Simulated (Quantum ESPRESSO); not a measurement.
Output of a Quantum ESPRESSO run (abridged):

```
     Message from routine setup:
     using ibrav=0 with symmetry is DISCOURAGED, use correct ibrav instead
     G-vector sticks info
     --------------------
     sticks:   dense  smooth     PW     G-vecs:    dense   smooth      PW
     Sum         673     337    109                76335    26893    4603

     bravais-lattice index     =            0
     lattice parameter (alat)  =       5.5169  a.u.
     unit-cell volume          =     788.7576 (a.u.)^3
     number of atoms/cell      =           10
     number of atomic types    =            2
     number of electrons       =        86.00
     number of Kohn-Sham states=           52
     kinetic-energy cutoff     =      40.0000  Ry
     charge density cutoff     =     320.0000  Ry
     scf convergence threshold =      1.0E-10
     mixing beta               =       0.7000
     number of iterations used =            8  plain     mixing
     Exchange-correlation= SLA  PW   PSX  PSC
                           (   1   4  10   8   0   0   0)

     crystal axes: (cart. coord. in units of alat)
               a(1) = (   1.000000   0.000000   0.000000 )
               a(2) = (  -0.500000   0.866025   0.000000 )
               a(3) = (   0.000000   0.000000   5.424196 )

     reciprocal axes: (cart. coord. in units 2 pi/alat)
               b(1) = (  1.000000  0.577350 -0.000000 )
               b(2) = (  0.000000  1.154701  0.000000 )
               b(3) = (  0.000000 -0.000000  0.184359 )

     ./w_pbesol_v1.2.uspp.F.UPF
     Pseudo is Ultrasoft + core correction, Zval = 14.0
     Using radial grid of  923 points,  8 beta functions with:
     Q(r) pseudized with  6 coefficients,  rinner =    1.350   1.350   1.350
                                                       1.350   1.350   1.350
                                                       1.350

     ./n_pbesol_v1.2.uspp.F.UPF
     Pseudo is Ultrasoft + core correction, Zval =  5.0
     Using radial grid of  729 points,  4 beta functions with:
     Q(r) pseudized with  8 coefficients,  rinner =    0.900   0.900   0.900

     atomic species   valence    mass     pseudopotential
     W                14.00   183.84000     W ( 1.00)
     N                 5.00    14.00700     N ( 1.00)

     24 Sym. Ops., with inversion, found (12 have fractional translation)

   Cartesian axes

     site n.     atom                  positions (alat units)
         1        W      tau(   1) = (   0.5000000   0.2886751   0.8524667  )
         2        W      tau(   2) = (   0.0000000   0.5773503   4.5717296  )
         3        W      tau(   3) = (   0.0000000   0.5773503   3.5645648  )
         4        W      tau(   4) = (   0.5000000   0.2886751   1.8596315  )
         5        N      tau(   5) = (   0.5000000   0.2886751   4.9551118  )
         6        N      tau(   6) = (   0.0000000   0.5773503   0.4690845  )
         7        N      tau(   7) = (   0.0000000   0.5773503   2.2430136  )
         8        N      tau(   8) = (   0.5000000   0.2886751   3.1811826  )
         9        N      tau(   9) = (   0.5000000   0.2886751   4.0681472  )
        10        N      tau(  10) = (   0.0000000   0.5773503   1.3560491  )

     number of k points=    16  Methfessel-Paxton smearing, width (Ry)=  0.0073
                       cart. coord. in units 2pi/alat
        k(    1) = (   0.0000000   0.0000000   0.0000000), wk =   0.0204082
        k(    2) = (   0.0000000   0.0000000  -0.0921796), wk =   0.0204082
        k(    3) = (   0.0000000   0.1649572   0.0000000), wk =   0.1224490
   [... 13 lines left out ...]

     Dense  grid:    76335 G-vectors     FFT dimensions: (  32,  32, 180)

     Smooth grid:    26893 G-vectors     FFT dimensions: (  24,  24, 128)

     Initial potential from superposition of free atoms

     starting charge      85.5987, renormalised to      86.0000

     negative rho (up, down):  2.474E-01 0.000E+00

     Self-consistent Calculation

     iteration #  1     ecut=    40.00 Ry     beta= 0.70
     Davidson diagonalization with overlap
     ethr =  1.00E-02,  avg # of iterations =  2.0

     negative rho (up, down):  2.490E-01 0.000E+00

     total energy              =    -754.49351974 Ry
     estimated scf accuracy    <       3.84659975 Ry

     iteration #  2     ecut=    40.00 Ry     beta= 0.70
     Davidson diagonalization with overlap
     ethr =  4.47E-03,  avg # of iterations =  5.8

     negative rho (up, down):  2.561E-01 0.000E+00

     total energy              =    -749.77743810 Ry
     estimated scf accuracy    <      61.03314980 Ry

     iteration #  3     ecut=    40.00 Ry     beta= 0.70
     Davidson diagonalization with overlap
     ethr =  4.47E-03,  avg # of iterations =  5.4

     negative rho (up, down):  2.580E-01 0.000E+00

     total energy              =    -756.33960063 Ry
     estimated scf accuracy    <       4.51642633 Ry

   [... 11 blocks of this kind left out ...]

     iteration # 15     ecut=    40.00 Ry     beta= 0.70
     Davidson diagonalization with overlap
     ethr =  4.16E-12,  avg # of iterations =  3.6

     negative rho (up, down):  2.582E-01 0.000E+00

     total energy              =    -756.87755656 Ry
     estimated scf accuracy    <          5.1E-10 Ry

     iteration # 16     ecut=    40.00 Ry     beta= 0.70
     Davidson diagonalization with overlap
     ethr =  5.91E-13,  avg # of iterations =  2.2

     negative rho (up, down):  2.582E-01 0.000E+00

     End of self-consistent calculation

          k = 0.0000 0.0000 0.0000 (  3421 PWs)   bands (ev):

   -60.2159 -60.2159 -60.2029 -60.2029 -24.6878 -24.6863 -24.4083 -24.4078
   -24.0940 -24.0940 -24.0937 -24.0937 -24.0716 -24.0716 -24.0712 -24.0712
    -2.8168  -2.7873  -0.7288  -0.5562   0.5094   0.7015   6.8795   7.3365
     8.4919   9.1921   9.7449   9.7449   9.7495   9.7495  10.4482  10.4482
    10.4661  10.4661  11.2708  11.2708  11.2907  11.2907  12.0512  12.7436
    15.1175  15.1175  15.1230  15.1429  15.1429  16.1722  16.6734  17.4633
    17.5618  17.5618  17.5654  17.5654

          k = 0.0000 0.0000-0.0922 (  3420 PWs)   bands (ev):

   -60.2159 -60.2159 -60.2029 -60.2029 -24.6867 -24.6867 -24.4077 -24.4077
   -24.0940 -24.0940 -24.0940 -24.0940 -24.0717 -24.0717 -24.0717 -24.0717
    -2.8022  -2.8022  -0.6481  -0.6481   0.6111   0.6111   7.0722   7.0722
     8.8653   8.8653   9.7471   9.7471   9.7471   9.7471  10.4571  10.4571
    10.4571  10.4571  11.2807  11.2807  11.2807  11.2807  12.3858  12.3858
    15.1300  15.1300  15.1300  15.1300  15.5696  15.5696  17.1476  17.1476
    17.5634  17.5634  17.5634  17.5634

   [... 14 blocks of this kind left out ...]

     the Fermi energy is    14.6611 ev

!    total energy              =    -756.87755656 Ry
     estimated scf accuracy    <          2.5E-11 Ry
     smearing contrib. (-TS)   =       0.00013811 Ry
     internal energy E=F+TS    =    -756.87769468 Ry

     The total energy is F=E-TS. E is the sum of the following terms:
     one-electron contribution =    -263.26680675 Ry
     hartree contribution      =     174.15092294 Ry
     xc contribution           =    -195.57932364 Ry
     ewald contribution        =    -472.18248723 Ry

     convergence has been achieved in  16 iterations

     negative rho (up, down):  2.582E-01 0.000E+00

     Forces acting on atoms (cartesian axes, Ry/au):

     atom    1 type  1   force =     0.00000000   -0.00000000    0.00187397
     atom    2 type  1   force =     0.00000000   -0.00000000   -0.00187397
     atom    3 type  1   force =     0.00000000   -0.00000000    0.00187397
     atom    4 type  1   force =     0.00000000   -0.00000000   -0.00187397
     atom    5 type  2   force =     0.00000000   -0.00000000   -0.02183366
     atom    6 type  2   force =    -0.00000000    0.00000000    0.02183366
     atom    7 type  2   force =     0.00000000    0.00000000   -0.02183366
     atom    8 type  2   force =     0.00000000   -0.00000000    0.02183366
     atom    9 type  2   force =    -0.00000000   -0.00000000    0.00000000
     atom   10 type  2   force =     0.00000000    0.00000000   -0.00000000

     Total force =     0.043828     Total SCF correction =     0.000033

     negative rho (up, down):  2.582E-01 0.000E+00
          total   stress  (Ry/bohr**3)                   (kbar)     P=     -109.90
  -0.00077554   0.00000000   0.00000000         -114.09        0.00        0.00
   0.00000000  -0.00077554  -0.00000000            0.00     -114.09       -0.00
   0.00000000   0.00000000  -0.00069008            0.00        0.00     -101.51

   JOB DONE.
```

Task: What input produced this log?

Result: Other spellings and defaults could give the same log, and not every line can be read from it. The input that was run (DFT, PBEsol, plane waves, GBRV 1.5 ultrasoft (PBESOL) pseudopotentials):

```fortran
&control
  calculation = 'scf'
  prefix = 'run'
  outdir = './work'
  pseudo_dir = './'
  tprnfor = .true.
  tstress = .true.
/
&system
  ibrav = 0
  nat = 10
  ntyp = 2
  ecutwfc = 40
  ecutrho = 320
  occupations = 'smearing'
  smearing = 'mp'
  degauss = 0.0073499
/
&electrons
  conv_thr = 1e-10
/
ATOMIC_SPECIES
W    183.8400  w_pbesol_v1.2.uspp.F.UPF
N     14.0070  n_pbesol_v1.2.uspp.F.UPF
ATOMIC_POSITIONS angstrom
W     1.4597001259    0.8427582606    2.4886914640
W     0.0000000000    1.6855165213   13.3467085360
W     0.0000000000    1.6855165213   10.4063914640
W     1.4597001259    0.8427582606    5.4290085360
N     1.4597001259    0.8427582606   14.4659546080
N     0.0000000000    1.6855165213    1.3694453920
N     0.0000000000    1.6855165213    6.5482546080
N     1.4597001259    0.8427582606    9.2871453920
N     1.4597001259    0.8427582606   11.8765500000
N     0.0000000000    1.6855165213    3.9588500000
K_POINTS automatic
7 7 2  0 0 0
CELL_PARAMETERS angstrom
   2.9194002518     0.0000000000     0.0000000000
  -1.4597001259     2.5282747819     0.0000000000
   0.0000000000     0.0000000000    15.8354000000
```

The starting cell comes from a database of computed structures (which also holds hypothetical and non-ambient phases and stackings), without a prior relaxation at this level. Spin polarisation is off. With a pressure of about -11 GPa the cell is away from its equilibrium volume at this level.
